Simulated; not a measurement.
## A computed series for BeO: carrier doping

Consider BeO in the wurtzite structure (space group P6_3mc, No. 186; a = 2.712 Å, c = 4.405 Å).

Carriers are added at fixed cell with a uniform background; the Fermi–Dirac width is that of 300 K. All runs are without spin polarisation, so magnetic states, which dense holes in O 2p bands can favour, were not tried.

Levels (PAW): PBE (420 eV, without spin-orbit coupling); r2SCAN (500 eV, no spin-orbit coupling).

The base cell above is that of PBE; each level relaxes its own structures.

```tsv
case	gap between the host's bands, PBE	gap between the host's bands, r2SCAN
electrons 1.5×10^21 cm⁻³	7.41 eV	8.53 eV
electrons 5.0×10^21 cm⁻³	7.33 eV	[?]
electrons 7.0×10^21 cm⁻³	7.29 eV	8.44 eV
electrons 1.0×10^22 cm⁻³	7.24 eV	[?]
holes 1.5×10^21 cm⁻³	7.49 eV	[?]
holes 5.0×10^21 cm⁻³	7.59 eV	[?]
holes 7.0×10^21 cm⁻³	7.65 eV	8.74 eV
holes 1.0×10^22 cm⁻³	7.73 eV	8.82 eV
```

Some entries are withheld; estimate them.


- electrons 5.0×10^21 cm⁻³, gap between the host's bands, r2SCAN: 8.47 eV
- electrons 1.0×10^22 cm⁻³, gap between the host's bands, r2SCAN: 8.41 eV
- holes 1.5×10^21 cm⁻³, gap between the host's bands, r2SCAN: 8.59 eV
- holes 5.0×10^21 cm⁻³, gap between the host's bands, r2SCAN: 8.68 eV

PBE lies below r2SCAN in every row, by 1.09 eV to 1.17 eV. They put the cases in the same order.

Carriers are added with a uniform compensating background; total energy and stress of such cells depend on the potential's zero and are not compared; many-body gap narrowing is missing at this level. Whether these cells are dynamically stable was not tested.
